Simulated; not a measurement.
Start from GeO2 in the rutile structure (space group P4_2/mnm, No. 136; a = 4.4124 Å, c = 2.8708 Å). Axes: x, y, z lie along a, b, c of the conventional cell.

Level of theory: plane-wave PAW DFT at the r2SCAN level (unnamed code 500 eV), scalar-relativistic without spin-orbit coupling, earlier PAW set.

Strains are applied to the cell and any free atomic positions relax; under biaxial strain the out-of-plane vector relaxes too.

One change was made to it. Results:

```tsv
quantity	base	after
pressure (mean of the normal stresses, compression positive)	0.00 GPa	10.17 GPa
electron mass	0.23 mₑ along c, 0.28 mₑ across (at Γ)	0.25 mₑ along z, 0.32 mₑ across (at Γ)
```

Problem. What was done to the base?
(A) biaxial strain −0.37 %, plane normal [001], relaxed out of plane
(B) uniaxial strain ε_yy = −0.91 %
(C) uniaxial strain ε_zz = −2.95 %

Solution. C, uniaxial strain ε_zz = −2.95 %. For comparison, the electron mass in the other runs: biaxial strain −0.37 %, plane normal [001], relaxed out of plane gives 0.23 mₑ out of plane, 0.28 mₑ in plane (at Γ); uniaxial strain ε_yy = −0.91 % gives 0.23 mₑ along z, 0.29 mₑ across (at Γ).

The levels and masses belong to the bands next to the band gap. Masses are band curvatures over ±0.01 Å⁻¹ around the edge. Whether these cells are dynamically stable was not tested.
